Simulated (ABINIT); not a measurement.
A user runs ABINIT on LiAu3 (Pm-3m, 4 atoms in the cell) and asks whether the run is sound. The aim is a self-consistent single point with DFT, LDA (PW92), plane waves, norm-conserving pseudopotentials (PseudoDojo nc-sr-04 LDA standard).

Input:

```
# LiAu3, PseudoDojo nc-sr-04 LDA standard
pp_dirpath "./"
pseudos "Au.upf, Li.upf"
acell 3.9730000000 3.9730000000 3.9730000000 Angstrom
rprim
         1.0000000000    0.0000000000    0.0000000000
         0.0000000000    1.0000000000    0.0000000000
         0.0000000000    0.0000000000    1.0000000000
natom 4
ntypat 2
znucl 79 3
typat 1 1 1 2
xred
         0.0000000000    0.5000000000    0.5000000000
         0.5000000000    0.0000000000    0.5000000000
         0.5000000000    0.5000000000    0.0000000000
         0.0000000000    0.0000000000    0.0000000000
cellcharge 1
ecut 38 Ha
occopt 7
tsmear 0.136 eV
nband 39
kptopt 1
ngkpt 7 7 7
nshiftk 1
shiftk 0 0 0
nstep 50
toldfe 1.0e-09
prtwf 0
prtden 0
prtvol 1
```

Output (repeated stretches shortened):

```
 Symmetries : space group Pm -3 m (#221); Bravais cP (primitive cubic)

 -outvars: echo values of preprocessed input variables --------
            acell      7.5078819260E+00  7.5078819260E+00  7.5078819260E+00 Bohr
       cellcharge      1.00000000E+00
   [... lines left out ...]
                       0.0000000000E+00  0.0000000000E+00  0.0000000000E+00
            znucl       79.00000    3.00000

== DATASET  1 ==================================================================

 Real(R)+Recip(G) space primitive vectors, cartesian coordinates (Bohr,Bohr^-1):
 R(1)=  7.5078819  0.0000000  0.0000000  G(1)=  0.1331934  0.0000000  0.0000000
 R(2)=  0.0000000  7.5078819  0.0000000  G(2)=  0.0000000  0.1331934  0.0000000
 R(3)=  0.0000000  0.0000000  7.5078819  G(3)=  0.0000000  0.0000000  0.1331934
 Unit cell volume ucvol=  4.2320647E+02 bohr^3
 Angles (23,13,12)=  9.00000000E+01  9.00000000E+01  9.00000000E+01 degrees

 getcut: wavevector=  0.0000  0.0000  0.0000  ngfft=  45  45  45
         ecut(hartree)=     38.000   => boxcut(ratio)=   2.11192

12 -1012 3 -1 1324                            pspcod,pspxc,lmax,lloc,mmax
     nproj     2     2     2     1

12 -1012 1 -1 1944                            pspcod,pspxc,lmax,lloc,mmax
     nproj     2     2     0     0

   5.96257415E+03                                ecore*ucvol(ha*bohr**3)

_setup2: Arith. and geom. avg. npw (full set) are    4734.055    4734.038
--- !BeginCycle
solver: {iscf: 7, nstep: 50, nline: 4, wfoptalg: 0, }
tolerances: {toldfe: 1.00E-09, }
...

     iter   Etot(hartree)      deltaE(h)  residm     vres2
 ETOT  1  -449.76126119117    -4.498E+02 1.573E-01 1.164E+03
 ETOT  2  -450.02331882523    -2.621E-01 1.663E-02 7.366E+02
 ETOT  3  -450.21171931823    -1.884E-01 9.773E-03 6.336E-01
 ETOT  4  -450.21191789629    -1.986E-04 1.009E-03 2.528E-02
 ETOT  5  -450.21192251733    -4.621E-06 8.550E-05 1.692E-04
 ETOT  6  -450.21192253525    -1.792E-08 1.708E-04 6.008E-05
 ETOT  7  -450.21192254120    -5.950E-09 1.898E-05 6.514E-06
 ETOT  8  -450.21192254201    -8.165E-10 7.418E-05 2.838E-08
 ETOT  9  -450.21192254201     9.663E-13 1.080E-05 4.722E-10
 At SCF step    9, etot is converged :
  for the second time, diff in etot=  9.663E-13 < toldfe=  1.000E-09

 Cartesian components of stress tensor (hartree/bohr^3)
  sigma(1 1)=  1.52325444E-03  sigma(3 2)=  0.00000000E+00
  sigma(2 2)=  1.52325444E-03  sigma(3 1)=  0.00000000E+00
  sigma(3 3)=  1.52325444E-03  sigma(2 1)=  0.00000000E+00

 ----iterations are completed or convergence reached----

 reduced coordinates (array xred) for    4 atoms
       0.000000000000      0.500000000000      0.500000000000
       0.500000000000      0.000000000000      0.500000000000
       0.500000000000      0.500000000000      0.000000000000
       0.000000000000      0.000000000000      0.000000000000
 cartesian forces (eV/Angstrom) at end:
   [... lines left out ...]
 Fermi (or HOMO) energy (hartree) =   0.35598   Average Vxc (hartree)=  -0.47087
total_energy        : -4.50211922542013E+02
   [... lines left out ...]
monopole_correction :  1.88954588488674E-01
monopole_correction_eV:  5.14171583947365E+00
...

-Cartesian components of stress tensor (GPa)         [Pressure= -4.4816E+01 GPa]
- sigma(1 1)=  4.48156853E+01  sigma(3 2)=  0.00000000E+00
- sigma(2 2)=  4.48156853E+01  sigma(3 1)=  0.00000000E+00
- sigma(3 3)=  4.48156853E+01  sigma(2 1)=  0.00000000E+00

 Calculation completed.
```

Question: Can these results be used? Check the input.

Answer: The run is not sound. The fault is an unintended net charge. A charged periodic cell changes the electron count and is neutralised by a uniform background, so energy, forces and pressure belong to another system. To fix it, remove the charge. The run converged in 9 iterations without an error; against the sound input the pressure goes from -3.44 to -44.82 GPa.

The sound input it was made from differs as follows (other fixes are possible):
```diff
-cellcharge 1
```

With that input, the run converged in 9 iterations: free energy E − TS -12240.64 eV; Fermi level (on the code's own zero) 10.71 eV; pressure -3.44 GPa (DFT, LDA (PW92), plane waves, norm-conserving pseudopotentials (PseudoDojo nc-sr-04 LDA standard)).

On the sound input: the starting cell comes from a database of published, mostly measured structures (it also holds non-ambient and calculated ones), without a prior relaxation at this level. With a pressure of about -3 GPa the cell is away from its equilibrium volume at this level.
